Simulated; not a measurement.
Starting structure for Ni on a Au site (surface) in a 3x3 cell of the 1x1 (111) surface of fcc Au (the real clean face reconstructs).

```xyz
36
Lattice="8.8188 0.0000 0.0000 -4.4094 7.6373 0.0000 0.0000 0.0000 26.5000" Properties=species:S:1:pos:R:3 pbc="T T T"
Au     0.0000     1.6972     9.6496
Au    -1.4698     4.2429     9.6496
Au    -2.9396     6.7887     9.6496
Au     2.9396     1.6972     9.6496
Au     1.4698     4.2429     9.6496
Au     0.0000     6.7887     9.6496
Au     5.8792     1.6972     9.6496
Au     4.4094     4.2429     9.6496
Au     2.9396     6.7887     9.6496
Au     1.4698     0.8486    12.0651
Au     0.0000     3.3943    12.0651
Au    -1.4698     5.9401    12.0651
Au     4.4094     0.8486    12.0651
Au     2.9396     3.3943    12.0651
Au     1.4698     5.9401    12.0651
Au     7.3490     0.8486    12.0651
Au     5.8792     3.3943    12.0651
Au     4.4094     5.9401    12.0651
Au     0.0000     0.0000    14.4349
Au    -1.4698     2.5458    14.4349
Au    -2.9396     5.0915    14.4349
Au     2.9396     0.0000    14.4349
Au     1.4698     2.5458    14.4349
Au     0.0000     5.0915    14.4349
Au     5.8792     0.0000    14.4349
Au     4.4094     2.5458    14.4349
Au     2.9396     5.0915    14.4349
Ni     0.0000     1.6972    16.8504
Au    -1.4698     4.2429    16.8504
Au    -2.9396     6.7887    16.8504
Au     2.9396     1.6972    16.8504
Au     1.4698     4.2429    16.8504
Au     0.0000     6.7887    16.8504
Au     5.8792     1.6972    16.8504
Au     4.4094     4.2429    16.8504
Au     2.9396     6.7887    16.8504
```

Calculation: PBE (plane waves to 420 eV, PAW).

Set-up: 36 atoms, 7.2 Å thick at the start (thin: gaps and levels are the slab's own); mesh 4x4x1; 0.1 eV smearing; dipole correction on; 9 atoms held, the rest relaxed; start symmetry kept, larger cells not searched; spin-polarised, no spin-orbit, no U. Held atoms (counted from 1): 1, 2, 3, 4, 5, 6, 7, 8, 9.

Task: Which atoms move most when this structure relaxes, how far, and what energy is gained?

Result: the energy falls by 0.25 eV. The run ends with a moment of 0.0 μB a cell. Moves over a fifth of the largest (Å, atoms counted from 1):

```
atom     Δx     Δy     Δz
----  -----  -----  -----
Ni28   0.00   0.00  -0.30
Au29   0.03  -0.05  -0.01
Au30  -0.03   0.06  -0.01
Au31  -0.06   0.00  -0.01
Au32  -0.03  -0.05  -0.01
Au34   0.06   0.00  -0.01
Au36   0.03   0.06  -0.01
```

Path of the relaxation:

```
step  E − E_final (eV)  largest force component (eV/Å)
----  ----------------  ------------------------------
1                0.249                           0.949
2                0.024                           0.269
3                0.002                           0.079
4                0.000                           0.007
```
